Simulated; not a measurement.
Effective masses and thermopower of AlP under load (space group R3m)

```yaml
crystal:
  lattice:
    - [-0.01361, 2.72919, 2.72919]
    - [2.72919, -0.01361, 2.72919]
    - [2.72919, 2.72919, -0.01361]
  atoms:
    - { symbol: Al, position: [0.00037, 0.00037, 0.00037] }
    - { symbol: P, position: [0.74963, 0.74963, 0.74963] }
```

These are r2SCAN with spin-orbit coupling, rigid bands (plane waves, PAW) values and carry that method's errors. Condition of this run: uniaxial stress along [111] of 1 GPa (compression positive) (the target of the relaxation). Cell: cell and atoms relaxed with r2SCAN, then loaded as said.

| Property | Value |
|---|---|
| band gap | 1.87 eV |
| electron conductivity mass (300 K, dilute) | 0.34 mₑ |
| hole conductivity mass (300 K, dilute) | 0.61 mₑ |
| effective density of states N_c (300 K) | 1.8e19 cm⁻³ |
| effective density of states N_v (300 K) | 2.8e19 cm⁻³ |
| density-of-states mass, electrons | 0.79 mₑ |
| density-of-states mass, holes | 1.07 mₑ |
| Seebeck coefficient, n-type 1e19 cm⁻³, 300 K | -264 μV/K |
| best n-type power factor at 300 K for τ = 10 fs (best axis; densities from 1e16 to 1e21 cm⁻³ tried, whether or not they can be reached) | 7.9 μW/(cm·K²) at 1e20 cm⁻³ |
| Seebeck coefficient, p-type 1e19 cm⁻³, 300 K | 373 μV/K |
| best p-type power factor at 300 K for τ = 10 fs (best axis; densities from 1e16 to 1e21 cm⁻³ tried, whether or not they can be reached) | 22 μW/(cm·K²) at 3e20 cm⁻³ |

Rigid bands; masses and Seebeck coefficients take one relaxation time τ for all states and one kind of carrier; polarons and phonon drag are left out.
